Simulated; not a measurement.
# ZnTe (I-4m2): band-edge transport data

Here is the system:

```
ZnTe
1.0
    0.00000     3.00938     3.10087
    3.00938     0.00000     3.10087
    3.00938     3.00938     0.00000
Zn Te
1 1
Direct
  0.50000   0.50000   0.50000
  0.25000   0.25000   0.25000
```

These are PBEsol with spin-orbit coupling, rigid bands (plane waves, PAW) values and carry that method's errors. Condition of this run: uniaxial stress zz = -1 GPa (compression positive) (the target of the relaxation). Cell: cell and atoms relaxed with PBEsol, then loaded as said.

The band gap is 0.88 eV and the electron conductivity mass (300 K, dilute) is 0.085 mₑ. The hole conductivity mass (300 K, dilute) is 0.37 (x), 0.37 (y), 0.52 (z) mₑ and the effective density of states N_c (300 K) is 5.6e17 cm⁻³. The effective density of states N_v (300 K) comes out as 5.2e18 cm⁻³ and the density-of-states mass, electrons is 0.079 mₑ. The density-of-states mass, holes comes out as 0.35 mₑ and the Seebeck coefficient, n-type 1e19 cm⁻³, 300 K is -56 μV/K. The best n-type power factor at 300 K for τ = 10 fs (best axis; densities from 1e16 to 1e21 cm⁻³ tried, whether or not they can be reached) is 11.4 μW/(cm·K²) at 3e20 cm⁻³ and the Seebeck coefficient, p-type 1e19 cm⁻³, 300 K comes out as 222 μV/K. The best p-type power factor at 300 K for τ = 10 fs (best axis; densities from 1e16 to 1e21 cm⁻³ tried, whether or not they can be reached) is 5.1 μW/(cm·K²) at 1e20 cm⁻³.

Rigid bands; masses and Seebeck coefficients take one relaxation time τ for all states and one kind of carrier; polarons and phonon drag are left out.
